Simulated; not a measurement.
Start of a relaxation of PtTe2 on PtTe2 (PtTe2 octahedral (1T); facing Te atop Te, which symmetry holds and which is mostly a maximum against sliding):

```yaml
crystal:
  lattice:
    - [3.97348, 0.00000, 0.00000]
    - [-1.98674, 3.44113, 0.00000]
    - [0.00000, 0.00000, 26.66000]
  atoms:
    - { symbol: Te, position: [0.66667, 0.33333, 0.33758] }
    - { symbol: Pt, position: [0.00000, 0.00000, 0.38972] }
    - { symbol: Te, position: [0.33333, 0.66667, 0.44186] }
    - { symbol: Te, position: [0.33333, 0.66667, 0.55814] }
    - { symbol: Pt, position: [0.00000, 0.00000, 0.61028] }
    - { symbol: Te, position: [0.66667, 0.33333, 0.66242] }
```

Computed with PBE+D3(BJ) (plane waves to 420 eV, PAW). Spin–orbit coupling is left out. Its k-point mesh 12×12×1, Fermi–Dirac width 0.05 eV. A dipole correction is on.

Held fixed: the whole cell; free forces relaxed under 0.012 eV/Å.

Problem. What does it relax into, and how much energy is released?

Solution. The energy falls by 0.157 eV, and the end has space group P-6m2, which the start had and the run cannot lower; the largest move of an atom within the cell is 0.433 Å (Te6).

```yaml
crystal:
  lattice:
    - [3.97348, 0.00000, 0.00000]
    - [-1.98674, 3.44113, 0.00000]
    - [0.00000, 0.00000, 26.66000]
  atoms:
    - { symbol: Te, position: [0.66667, 0.33333, 0.32134] }
    - { symbol: Pt, position: [0.00000, 0.00000, 0.37424] }
    - { symbol: Te, position: [0.33333, 0.66667, 0.42693] }
    - { symbol: Te, position: [0.33333, 0.66667, 0.57307] }
    - { symbol: Pt, position: [0.00000, 0.00000, 0.62576] }
    - { symbol: Te, position: [0.66667, 0.33333, 0.67866] }
```
